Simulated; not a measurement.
Consider MgSnO3 in the cubic perovskite structure (space group Pm-3m, No. 221; a = 3.987 Å; a hypothetical phase, not in the database extracts checked).

The values are results of PBEsol (plane waves to 420 eV, PAW, without spin-orbit coupling), not measurements.

For the base:

```
Item                  Result
-------------------  -------
Smallest direct gap  2.09 eV
```

Now apply this change: cell and atoms relaxed at a pressure of 5 GPa.

Problem. What does the calculation give for the mean deformation potential ΔEg/Δln V of the fundamental gap (indirect, from R to Γ, not the direct gap above) between 0 and 5 GPa?

Solution. The mean gap deformation potential ΔEg/Δln V comes out as -5.0 eV.

Problem. How does this affect the smallest direct gap?

Solution. The smallest direct gap grows by 0.19 eV, from 2.09 eV to 2.28 eV.

Load acts through the strain it causes; cell and atoms are relaxed under it. Whether these cells are dynamically stable was not tested. Competing high-pressure phases were not computed. Many cubic perovskites are stable only at high temperature; tilts and polar distortions were not tested.

The program is an electronic-structure code.
